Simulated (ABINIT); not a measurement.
Worked example: self-consistent single point of NaF (Fm-3m, 2 atoms in the cell) in ABINIT

Method: PBE, norm-conserving pseudopotentials (PseudoDojo nc-sr-05 PBE standard) (plane waves; ABINIT 10.0.3).

Input as run:

```
# NaF, PseudoDojo nc-sr-05 PBE standard
pp_dirpath "./"
pseudos "Na.upf, F.upf"
acell 3*1.0
rprim
         0.0000000000    4.2670148175    4.2670148175
         4.2670148175   -0.0000000000    4.2670148175
         4.2670148175    4.2670148175    0.0000000000
natom 2
ntypat 2
znucl 11 9
typat 1 2
xred
         0.0000000000    0.0000000000    0.0000000000
         0.5000000000    0.5000000000    0.5000000000
ecut 1197 eV
ixc 11
occopt 1
nband 10
kptopt 1
ngkpt 7 7 7
nshiftk 1
shiftk 0 0 0
nstep 60
toldfe 1.0e-09
prtwf 0
prtden 0
prtvol 1
enunit 2
```

Log, with long lists cut:

```
 Symmetries : space group Fm -3 m (#225); Bravais cF (face-center cubic)

 -outvars: echo values of preprocessed input variables --------
            acell      1.0000000000E+00  1.0000000000E+00  1.0000000000E+00 Bohr
             ecut      4.39889425E+01 Hartree
           enunit           2
              ixc          11
         kptrlatt        7    0    0      0    7    0      0    0    7
          kptrlen      4.22412916E+01
            natom           2
            nband          10
            ngfft          40      40      40
             nkpt          20
            nstep          60
             nsym          48
           ntypat           2
            rprim      0.0000000000E+00  4.2670148175E+00  4.2670148175E+00
                       4.2670148175E+00 -0.0000000000E+00  4.2670148175E+00
                       4.2670148175E+00  4.2670148175E+00  0.0000000000E+00
          spgroup         225
           toldfe      1.00000000E-09 Hartree
            typat      1  2
             xred      0.0000000000E+00  0.0000000000E+00  0.0000000000E+00
                       5.0000000000E-01  5.0000000000E-01  5.0000000000E-01
            znucl       11.00000    9.00000

== DATASET  1 ==================================================================

 Exchange-correlation functional for the present dataset will be:
  GGA: Perdew-Burke-Ernzerhof functional - ixc=11
 Citation for XC functional:
  J.P.Perdew, K.Burke, M.Ernzerhof, PRL 77, 3865 (1996)

 Real(R)+Recip(G) space primitive vectors, cartesian coordinates (Bohr,Bohr^-1):
 R(1)=  0.0000000  4.2670148  4.2670148  G(1)= -0.1171779  0.1171779  0.1171779
 R(2)=  4.2670148  0.0000000  4.2670148  G(2)=  0.1171779 -0.1171779  0.1171779
 R(3)=  4.2670148  4.2670148  0.0000000  G(3)=  0.1171779  0.1171779 -0.1171779
 Unit cell volume ucvol=  1.5538262E+02 bohr^3
 Angles (23,13,12)=  6.00000000E+01  6.00000000E+01  6.00000000E+01 degrees

 getcut: wavevector=  0.0000  0.0000  0.0000  ngfft=  40  40  40
         ecut(hartree)=     43.989   => boxcut(ratio)=   2.22016

12 -101130 1 -1 1992                          pspcod,pspxc,lmax,lloc,mmax
     nproj     2     2     0

12 -101130 2 -1 832                           pspcod,pspxc,lmax,lloc,mmax
     nproj     2     2     1

   2.27787081E+02                                ecore*ucvol(ha*bohr**3)

_setup2: Arith. and geom. avg. npw (full set) are    2163.606    2163.560

--- !BeginCycle
solver: {iscf: 7, nstep: 60, nline: 4, wfoptalg: 0, }
tolerances: {toldfe: 1.00E-09, }
...

     iter   Etot(hartree)      deltaE(h)  residm     vres2
 ETOT  1  -70.402483577411    -7.040E+01 7.855E-02 3.946E+02
 ETOT  2  -70.418746634005    -1.626E-02 2.258E-04 3.172E+02
 ETOT  3  -70.479968416685    -6.122E-02 5.130E-03 1.086E+01
 ETOT  4  -70.481537384705    -1.569E-03 1.490E-04 4.069E-02
 ETOT  5  -70.481542194237    -4.810E-06 1.233E-05 8.660E-03
 ETOT  6  -70.481543845670    -1.651E-06 8.772E-07 4.175E-04
 ETOT  7  -70.481543891991    -4.632E-08 4.113E-07 1.009E-05
 ETOT  8  -70.481543892430    -4.383E-10 2.722E-08 4.305E-08
 ETOT  9  -70.481543892436    -6.253E-12 1.367E-08 3.573E-10

 At SCF step    9, etot is converged :
  for the second time, diff in etot=  6.253E-12 < toldfe=  1.000E-09

 Cartesian components of stress tensor (hartree/bohr^3)
  sigma(1 1)= -2.38452897E-04  sigma(3 2)=  0.00000000E+00
  sigma(2 2)= -2.38452897E-04  sigma(3 1)=  0.00000000E+00
  sigma(3 3)= -2.38452897E-04  sigma(2 1)=  0.00000000E+00

 ----iterations are completed or convergence reached----

 reduced coordinates (array xred) for    2 atoms
       0.000000000000      0.000000000000      0.000000000000
       0.500000000000      0.500000000000      0.500000000000
 cartesian forces (eV/Angstrom) at end:
    1     -0.00000000000000    -0.00000000000000    -0.00000000000000
    2     -0.00000000000000    -0.00000000000000    -0.00000000000000
 frms,max,avg= 0.0000000E+00 0.0000000E+00   0.000E+00  0.000E+00  0.000E+00 e/A
 length scales=  1.000000000000  1.000000000000  1.000000000000 bohr
              =  0.529177208590  0.529177208590  0.529177208590 angstroms
 Fermi (or HOMO) energy (hartree) =  -0.03539   Average Vxc (hartree)=  -0.34846
 Eigenvalues (hartree) for nkpt=  20  k points:
 kpt#   1, nband= 10, wtk=  0.00292, kpt=  0.0000  0.0000  0.0000 (reduced coord)
  -1.75792   -0.74193   -0.72448   -0.72448   -0.72448   -0.03539   -0.03539   -0.03539
   0.21389    0.68697
 prteigrs : prtvol=0 or 1, do not print more k-points.

 Fermi (or HOMO) energy (eV) =  -0.96299   Average Vxc (eV)=  -9.48198
 Eigenvalues (   eV  ) for nkpt=  20  k points:
 kpt#   1, nband= 10, wtk=  0.00292, kpt=  0.0000  0.0000  0.0000 (reduced coord)
 -47.83557  -20.18893  -19.71400  -19.71400  -19.71400   -0.96299   -0.96299   -0.96299
   5.82030   18.69332
 prteigrs : prtvol=0 or 1, do not print more k-points.

--- !EnergyTerms
comment             : Components of total free energy in Hartree
kinetic             :  4.42180588593461E+01
hartree             :  2.20174065311345E+01
xc                  : -1.25156828668863E+01
Ewald energy        : -4.29655417481786E+01
psp_core            :  1.46597525640085E+00
local_psp           : -6.52330404701891E+01
non_local_psp       : -1.74687194540635E+01
total_energy        : -7.04815438924360E+01
total_energy_eV     : -1.91790034590251E+03
band_energy         : -9.70625878046167E+00
...

-Cartesian components of stress tensor (GPa)         [Pressure=  7.0155E+00 GPa]
- sigma(1 1)= -7.01552525E+00  sigma(3 2)=  0.00000000E+00
- sigma(2 2)= -7.01552525E+00  sigma(3 1)=  0.00000000E+00
- sigma(3 3)= -7.01552525E+00  sigma(2 1)=  0.00000000E+00

 Calculation completed.
```

The run converged in 9 iterations.

The starting cell comes from a database of computed structures (which also holds hypothetical and non-ambient phases and stackings), without a prior relaxation at this level. Its lattice was rescaled by a random factor within 2.5 % of one. With a pressure of about 7 GPa the cell is away from its equilibrium volume at this level.
